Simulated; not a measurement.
**MoS2: uniaxial strain ε_xx = −2.40 %**

The parent structure is MoS2 (space group P6_3/mmc, No. 194; a = 3.109 Å, c = 11.709 Å; layered, stacked along the Cartesian z axis). Axes: x lies along a and z along c of the hexagonal cell.

The change: uniaxial strain ε_xx = −2.40 %, all other strain components held at zero, atoms relaxed at fixed cell.

All numbers come from an electronic-structure code, PBEsol-D3(BJ), PAW, cutoff 420 eV, without spin-orbit coupling. Γ-centred 12×12×3 mesh, Fermi–Dirac width 0.05 eV.

```csv
quantity,base,changed,shift
volume per atom,16.34 Å³,15.94 Å³,-0.392 Å³
space group,P6_3/mmc (No. 194),Cmcm (No. 63),–
shortest interatomic distance,2.380 Å,2.368 Å,-0.0126 Å
energy relative to the base (free energy F),0 meV/atom,+8.0 meV/atom,+8.0 meV/atom
"pressure (mean of the normal stresses, compression positive)",0.00 GPa,2.86 GPa,+2.86 GPa
band gap,0.52 eV,at most 0.53 eV (conduction edge read on the 12×12×3 mesh; the true minimum lies off it),–
gap character,–,"indirect, Γ → near k = (1/3, -0.167, 0) in the run's primitive reciprocal basis",–
smallest direct gap,1.79 eV,1.88 eV,+0.085 eV
hole mass,"1.1 mₑ along c, 0.50 mₑ across (at Γ)","0.64 mₑ along x, 0.48 mₑ along y, 1.1 mₑ along z (at Γ)",–
"valence-band top at Γ (three highest levels, from the VBM)","0.00, -0.96, -1.60 eV","0.00, -0.96, -1.72 eV",–
largest internal atomic displacement,–,0.015 Å,–
"stress (xx, yy, zz, yz, xz, xy; compression positive)",–,"(6.75, 1.39, 0.43, 0.00, 0.00, 0.00) GPa",–
```

Final structure:

```yaml
crystal:
  lattice:
    - [3.03438, 0.00000, 0.00000]
    - [-1.51719, 2.69247, 0.00000]
    - [0.00000, 0.00000, 11.70898]
  atoms:
    - { symbol: Mo, position: [0.66646, 0.33292, 0.25000] }
    - { symbol: Mo, position: [0.33354, 0.66708, 0.75000] }
    - { symbol: S, position: [0.66529, 0.33058, 0.88458] }
    - { symbol: S, position: [0.33471, 0.66942, 0.38458] }
    - { symbol: S, position: [0.33471, 0.66942, 0.11542] }
    - { symbol: S, position: [0.66529, 0.33058, 0.61542] }
```

Cost of the whole job for the changed cell (relaxation, final SCF and bands): very roughly 80 core-seconds.

Masses are band curvatures over ±0.01 Å⁻¹ around the edge. Whether these cells are dynamically stable was not tested. Labels are those of the standard path for the cell's own space group.
